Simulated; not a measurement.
Antifluorite Na2O was calculated with PBEsol (PAW).

Numerical settings: plane-wave cutoff 520 eV, 10×10×10 k mesh, Fermi–Dirac smearing 0.01 eV, scalar-relativistic PAW data made under PBE.

Energies at three volumes about the minimum:

```
V (Å³/atom)  E − E_lowest (meV/atom)
-----------  -----------------------
13.754                          0.88
14.034                          0.00
14.315                          0.82
```

Question: Fit a parabola by hand: where is the minimum, what lattice constant follows, and what is the bulk modulus?

Answer: Slopes: (0.00 − 0.88)/(14.034 − 13.754) = -3.143 and (0.82 − 0.00)/(14.315 − 14.034) = 2.918 meV/Å³. Curvature E″ = 2 × (2.918 − (-3.143))/(14.315 − 13.754) = 21.608 meV/Å⁶. From the middle of the first interval, the slope vanishes at V0 = 13.8940 − (-3.143)/21.608 = 14.039 Å³/atom. B = V0 E″ = 14.039 × 21.608 meV/Å³ × 0.1602 GPa per meV/Å³ = 48.6 GPa. With 12 atoms in the cube, a = (12 × 14.039)^(1/3) = 5.523 Å. The full Birch–Murnaghan fit to all volumes gives V0 = 14.035 Å³/atom and B0 = 48.5 GPa.

Measured, for comparison: lattice constant a 5.55 Å (room temperature, no zero-point or thermal correction; as tabulated in Shukla et al. (1998), arXiv:cond-mat/9803380).

The program is a code for electronic structure.
